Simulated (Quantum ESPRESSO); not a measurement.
Short convergence ladders for SnTe (I4mm, 2 atoms in the cell)

```
CELL_PARAMETERS angstrom
      2.22329    -2.22329     3.14420
      2.22329     2.22329     3.14420
     -2.22329    -2.22329     3.14420
ATOMIC_POSITIONS crystal
  Sn 0.01590 0.99205 0.99205
  Te 0.00000 0.50000 0.50000
```

Base method: PBEsol, PSlibrary ultrasoft (PBE) pseudopotentials (plane waves; Quantum ESPRESSO).

Base settings: ecutwfc = 55 Ry; ecutrho = 330 Ry; occupations = smearing; smearing = fermi-dirac; degauss = 0.000734986 Ry; input_dft = pbesol; potentials = {Sn: Sn.pbe-dn-rrkjus_psl.1.0.0.UPF, Te: Te.pbe-n-rrkjus_psl.1.0.0.UPF}; K_POINTS = automatic 3 3 3 0 0 0; conv_thr = 1e-10 Ry; mixing_beta = 0.4.

The count of work is k-points × plane waves × bands × iterations; it is no time. Core times come from one kind of shared machine, to one figure; runs under 30 s give none.

**The cutoff for other potential files**

Level: DFT, PBEsol, plane waves, SSSP 1.1.2 precision (PBE) pseudopotentials.

In this ladder: pseudopotentials = {Sn: Sn_pbe_v1.uspp.F.UPF, Te: Te_pbe_v1.uspp.F.UPF}. Moved along: ecutrho.

The second cell is the first with its lattice scaled by 0.98.

The mesh stays at the base's, so the ladder's end is converged at best in this setting alone.

Only quantities that move along the ladder and can be compared are tabulated.

```tsv
ecutwfc	free energy less the last step's (meV/atom)	energy of the compressed cell less the first (meV/atom)	pressure (GPa)	count of work / last
22 Ry	121.32	18.82	-5.63	0.11
28 Ry	19.94	17.60	-0.07	0.15
35 Ry	14.65	17.46	-0.16	0.21
42 Ry	13.33	17.45	-0.09	0.27
50 Ry	8.39	17.42	-0.21	0.35
60 Ry	4.22	17.45	-0.08	0.46
75 Ry	2.12	17.46	-0.14	0.65
100 Ry	0.00	17.43	-0.09	1.0
```

State of the free energy at the end of the ladder: still drifting one way, by 4.2 meV/atom over the last two steps, so the last step is no safe reference.

Coarsest ecutwfc that holds the pressure within 0.1 GPa of the last step, with all finer ones: 60 Ry; the step before is off by 0.12 GPa.

Coarsest ecutwfc that holds the energy of the compressed cell less the first within 0.2 meV/atom of the last step, with all finer ones: 28 Ry, at 0.15 of the last step's count of work; the step before is off by 1.4 meV/atom.

At the lowest cutoff the pressure lies 5.5 GPa under the last step's, the usual sign of Pulay stress in an incomplete plane-wave basis.

**The relaxed cell against the cutoff**

On SnTe (Fm-3m, 2 atoms in the cell): atoms on their sites.

In this ladder: calculation = vc-relax; tprnfor = default; tstress = default. Moved along: ecutrho.

The mesh stays at the base's, so the ladder's end is converged at best in this setting alone.

Only quantities that move along the ladder and can be compared are tabulated.

| ecutwfc | relaxed volume (Å³/atom) | relaxation steps | core time / last (rough) |
|---|---|---|---|
| 28 Ry | 21.538 | 4 | – |
| 33 Ry | 24.902 | 4 | – |
| 38 Ry | 28.032 | 3 | – |
| 47 Ry | 31.084 | 0 | – |
| 55 Ry | 30.698 | 3 | 0.4 |
| 66 Ry | 30.821 | 3 | 0.6 |
| 82 Ry | 31.116 | 2 | 0.6 |
| 110 Ry | 31.107 | 2 | 1 |

Coarsest ecutwfc that holds the relaxed volume within 0.031 Å³/atom of the last step, with all finer ones: 82 Ry; the step before is off by 0.29 Å³/atom.

At 47 Ry no relaxation step was taken: the volume in that row is the starting cell's, and its closeness to the last step's is no sign of convergence.

At the lowest cutoff the cell relaxes to a volume 31 % smaller than at the highest.

On the base run: the starting cell has typed, rounded lattice constants, without a prior relaxation at this level. Its lattice was rescaled by up to half a per cent. One atom was moved a little off its site on purpose.
